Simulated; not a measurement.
Response to strain in InP

The reference is InP in the zinc blende structure (space group F-43m, No. 216; a = 5.9598 Å). Axes: x, y, z lie along the cube axes.

Strains are applied to the cell and any free atomic positions relax; under biaxial strain the out-of-plane vector relaxes too; under stress the whole cell relaxes.

Computed with PBE, PAW, 420 eV (scalar-relativistic without spin-orbit coupling), earlier PAW set.

```csv
variant,volume per atom,band gap
base,26.46 Å³,0.44 eV
"biaxial strain −0.79 %, plane normal [001], relaxed out of plane",26.26 Å³,0.45 eV
"biaxial strain +0.48 %, plane normal [111], relaxed out of plane",26.64 Å³,0.37 eV
uniaxial strain ε_xx = −3.90 %,25.43 Å³,0.53 eV
"uniaxial stress, 5 GPa compression along z",25.44 Å³,0.11 eV
"uniaxial stress, 3 GPa tension along x",26.89 Å³,0.22 eV
```

Stability under load was not tested beyond the relaxation. The zero or small gap of InP under uniaxial stress, 5 GPa compression along z and InP under uniaxial stress, 3 GPa tension along x can change with the level of theory.
